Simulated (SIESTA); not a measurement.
A self-consistent single point of the (111) slab of WC (cut from a parent of space group no. 187; 8 atoms in the cell) with SIESTA.

Computed with LDA PW92, numerical atomic orbitals DZP, PseudoDojo LDA standard norm-conserving potentials (rewritten from UPF to PSML) (SIESTA).

```
WC
1.0
    4.06927     0.00000     0.00000
    0.93552     3.96028     0.00000
    0.00000     0.00000    14.54020
W C
4 4
Cartesian
  2.08226   1.64768   5.64861
  4.06236   3.21454   6.94580
  1.03768   0.82111   8.24300
  3.01778   2.38796   9.54020
  4.11690   2.18435   5.00000
  2.02773   3.75121   6.29720
  3.07231   1.35778   7.59440
  0.98314   2.92463   8.89159
```

Reference input (self-consistent single point, DFT, GGA PBE, numerical atomic orbitals DZP, PseudoDojo PBE standard norm-conserving potentials (rewritten from UPF to PSML)): XC.functional = GGA; XC.authors = PBE; potentials = PseudoDojo PBE standard; PAO.BasisSize = DZP; PAO.EnergyShift = 0.005 Ry; MeshCutoff = 400 Ry; kgrid.MonkhorstPack = 5 5 1; OccupationFunction = FD; ElectronicTemperature = 50 meV; MaxSCFIterations = 150; SCF.Mixer.Method = Pulay; SCF.Mixer.Weight = 0.25. This run's input differs from it in these lines:

```diff
@@ -1,2 +1,2 @@
-# files in the folder: W.psml C.psml (PseudoDojo PBE standard)
+# files in the folder: W.psml C.psml (PseudoDojo LDA standard)
 SystemName  WC
@@ -28,4 +28,4 @@
 
-XC.functional                GGA
-XC.authors                   PBE
+XC.functional                LDA
+XC.authors                   PW92
 PAO.BasisSize                DZP
```

Output (repeated stretches shortened):

```
        iscf     Eharris(eV)        E_KS(eV)     FreeEng(eV)     dDmax    Ef(eV) dHmax(eV)
   scf:    1    -8721.035228    -8856.088715    -8856.107760  1.733624 -3.850014 26.720793
   scf:    2    -7286.056732    -8417.765503    -8417.791445  1.399369 -4.373181 98.577126
   scf:    3    -8877.574453    -8905.312851    -8905.359950  1.148717 -4.365940  7.318149
   scf:    4    -8906.905503    -8907.622414    -8907.664116  0.150986 -4.329707  1.942750
   scf:    5    -8907.853430    -8907.908551    -8907.954933  0.065956 -4.358946  1.273846
   [... 8 lines left out ...]
   scf:   14    -8908.001483    -8908.001481    -8908.051540  0.000079 -4.465468  0.001853
   scf:   15    -8908.001489    -8908.001485    -8908.051540  0.000104 -4.465421  0.001469
   scf:   16    -8908.001490    -8908.001487    -8908.051540  0.000060 -4.465687  0.001252
   scf:   17    -8908.001501    -8908.001494    -8908.051540  0.000096 -4.465529  0.000477
SCF Convergence by DM+H criterion
max |DM_out - DM_in|         :     0.0000963651
max |H_out - H_in|      (eV) :     0.0004767518
SCF cycle converged after 17 iterations

Using DM_out to compute the final energy and forces

siesta: E_KS(eV) =            -8908.0015

siesta: E_KS - E_eggbox =     -8908.0015

siesta: Atomic forces (eV/Ang):
     1   -0.730895    1.665832   -0.701818
     2    0.180771   -0.693844   -0.331089
     3    0.255168   -0.760401   -0.057396
     4   -0.252685    0.663071   -3.439569
     5   -0.187622   -1.245086    2.250508
     6    0.756254    0.321281    0.882966
     7   -0.449880    0.446380    0.951121
     8    0.434368   -0.401165    0.446654
   Tot    0.005479   -0.003932    0.001378
   Max    3.439569
   Res    1.067837    sqrt( Sum f_i^2 / 3N )
   Max    3.439569    constrained

   [... lines left out ...]
siesta: FreeEng =     -8908.051540
   [... lines left out ...]

siesta: Cell volume =        234.321724 Ang**3

siesta: Pressure (static):
siesta:                Solid            Molecule  Units
siesta:          -0.00075577         -0.00054434  Ry/Bohr**3
siesta:          -0.06939197         -0.04997915  eV/Ang**3
siesta:        -111.17819340        -80.07541923  kBar

siesta: Electric dipole (a.u.)  =   -0.000000    0.000000    0.720718
siesta: Electric dipole (Debye) =   -0.000000    0.000000    1.831884
```

The run converged in 17 iterations. Against the reference run the largest force goes from 2.578 to 3.512 eV/Å.

The starting cell comes from a database of computed structures (which also holds hypothetical and non-ambient phases and stackings), without a prior relaxation at this level. The slab is cut from that crystal, and its faces are unrelaxed. Its lattice was rescaled in the plane by a random factor within 2.5 % of one. Spin polarisation is off. Values carry the incompleteness of an atom-centred basis. Forces in this geometry exceed 1 eV/Å.

Cost on one core of a shared machine: roughly 40 s.
